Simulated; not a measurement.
The structure below was relaxed with PBEsol (PAW, spin-orbit coupling left out), earlier PAW set, at pressure 5 GPa.

Space group Fm-3m (No. 225); a = b = c = 6.402 Å, α = β = γ = 90.00°

| atom | site | symmetry | x | y | z |
|---|---|---|---|---|---|
| Zr | 4a | m-3m | 0.0000 | 0.0000 | 0.0000 |
| Se | 8c | -43m | 0.2500 | 0.2500 | 0.2500 |

Question: Write out a cell with all atoms.

Answer: 
```cif
data_Se8Zr4
_chemical_formula_sum 'Zr4 Se8'
_space_group_name_H-M_alt 'P 1'
_space_group_IT_number 1
_cell_length_a 6.40174
_cell_length_b 6.40174
_cell_length_c 6.40174
_cell_angle_alpha 90.000
_cell_angle_beta 90.000
_cell_angle_gamma 90.000
loop_
_space_group_symop_operation_xyz
  'x, y, z'
loop_
_atom_site_label
_atom_site_type_symbol
_atom_site_fract_x
_atom_site_fract_y
_atom_site_fract_z
_atom_site_occupancy
Zr1 Zr 0.00000 0.00000 0.00000 1
Se1 Se 0.25000 0.75000 0.75000 1
Se2 Se 0.25000 0.25000 0.75000 1
Zr2 Zr 0.00000 0.50000 0.50000 1
Se3 Se 0.25000 0.25000 0.25000 1
Se4 Se 0.25000 0.75000 0.25000 1
Zr3 Zr 0.50000 0.00000 0.50000 1
Se5 Se 0.75000 0.75000 0.25000 1
Se6 Se 0.75000 0.25000 0.25000 1
Zr4 Zr 0.50000 0.50000 0.00000 1
Se7 Se 0.75000 0.25000 0.75000 1
Se8 Se 0.75000 0.75000 0.75000 1
```
This is the conventional cell.

Load acts through the strain it causes; cell and atoms are relaxed under it. No phonon test of stability was made. No other phases were tried under pressure. The final runs are not spin-polarised. The cell was made from ZrSe2 in the fluorite structure (space group Fm-3m, No. 225; a hypothetical phase, not in the database extracts checked) by this change: pressure 5 GPa.
